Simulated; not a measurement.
Unnamed-code run on ZrB2 (P6mm, 3 atoms in the cell): self-consistent single point.

Computed with PBE (plane waves, PAW; the unnamed code).

```
CELL_PARAMETERS angstrom
      1.59292    -2.75903     0.00000
      1.59292     2.75903     0.00000
      0.00000     0.00000     3.54765
ATOMIC_POSITIONS crystal
  Zr 0.00000 0.00000 0.01409
  B  0.33333 0.66667 0.50000
  B  0.66667 0.33333 0.50000
```

Reference input (self-consistent single point, DFT, PBE, plane waves, default PAW files): basis.ecutwfc = 420 eV; kpoints.mp_grid.grid = 12 12 9; hamiltonian.xc = pbe; hamiltonian.pseudopotentials = {kind: paw} (the program's default PAW files); scf.occupations.method = fermi_dirac; scf.occupations.width = 0.1 eV. This run's input differs from it in these lines:

Unnamed-code input:
```diff
@@ -12,3 +12,3 @@
 kpoints:
-  mp_grid: { grid: [12, 12, 9] }
+  mp_grid: { grid: [20, 20, 15] }
 hamiltonian:
@@ -17,3 +17,3 @@
 scf:
-  occupations: { method: fermi_dirac, width: 0.1 eV }
+  occupations: { method: gaussian, width: 0.5 eV }
 output:
```

Log, with long lists cut:

```
SCF iter   1: F=—  HF=-4498.719544 eV  |F-HF|=—  |Δ(HF+E_count)|=         —  Δρ=1.64e-3  dr2=7.84e-4  ethr=1.77e-3  ⟨swp⟩=4.8  Hψ=23384  notcnv=0
all-band conjugate gradients solve this SCF's bands
preconditioner: auto → none
SCF iter   2: F=—  HF=-4498.719189 eV  |F-HF|=—  |Δ(HF+E_count)|=   3.54e-4  Δρ=9.87e-4  dr2=3.87e-4  ethr=4.36e-6  ⟨swp⟩=2.0  Hψ=8375  notcnv=0
SCF iter   3: F=—  HF=-4498.719158 eV  |F-HF|=—  |Δ(HF+E_count)|=   3.10e-5  Δρ=3.66e-4  dr2=3.35e-5  ethr=2.15e-6  ⟨swp⟩=2.0  Hψ=6352  notcnv=0
SCF iter   4: F=—  HF=-4498.719141 eV  |F-HF|=—  |Δ(HF+E_count)|=   1.68e-5  Δρ=1.15e-4  dr2=2.12e-6  ethr=1.86e-7  ⟨swp⟩=2.6  Hψ=7655  notcnv=0
SCF iter   5: F=—  HF=-4498.719141 eV  |F-HF|=—  |Δ(HF+E_count)|=   3.20e-7  Δρ=3.22e-5  dr2=5.67e-7  ethr=1.18e-8  ⟨swp⟩=2.0  Hψ=7768  notcnv=0
SCF iter   6: F=-4498.719141 eV  HF=-4498.719141 eV  |F-HF|=7.68e-8  |Δ(HF+E_count)|=   1.64e-7  Δρ=2.07e-5  dr2=9.99e-8  ethr=5.56e-10  ⟨swp⟩=2.7  Hψ=17259  notcnv=0
SCF 1 converged in 6 iterations: F = -4498.719141 eV  dr2 = 9.99e-8
Free energy (F): -4498.719141 eV
Internal energy: -4498.680251 eV  (E = F + TS)
E sigma→0 (E₀):  -4498.699696 eV
Entropy (-TS):   -0.038890 eV (-12.963 meV/atom)
Fermi energy:    15.537052 eV
--- Forces (eV/Å), atoms counted from 1 ---
  atom   1  Zr     0.00000000     0.00000000    -0.67561210
  atom   2  B     -0.00000000    -0.00000000     0.33780559
  atom   3  B     -0.00000000     0.00000000     0.33780559
--- Stress (GPa, compression-positive) ---
       -2.597854      -0.000000       0.000000
       -0.000000      -2.597854       0.000000
        0.000000       0.000000      -1.386047
  P = ⅓ Tr σ = -2.1939 GPa (-21.939 kbar)
  The stress holds the Pulay correction. Without it, at fixed plane waves, as pw.x and ABINIT print it: P = -2.3826 GPa
```

The run converged in 6 iterations. Against the reference run the free energy drops by 3.7 meV/atom, the pressure goes from -2.30 to -2.19 GPa and the largest force hardly changes (0.682 to 0.676 eV/Å).

The starting cell has typed, rounded lattice constants, without a prior relaxation at this level. Its lattice was rescaled by up to half a per cent. One atom was moved a little off its site on purpose. The unnamed code's pressure includes its estimate of the finite-basis (Pulay) stress.
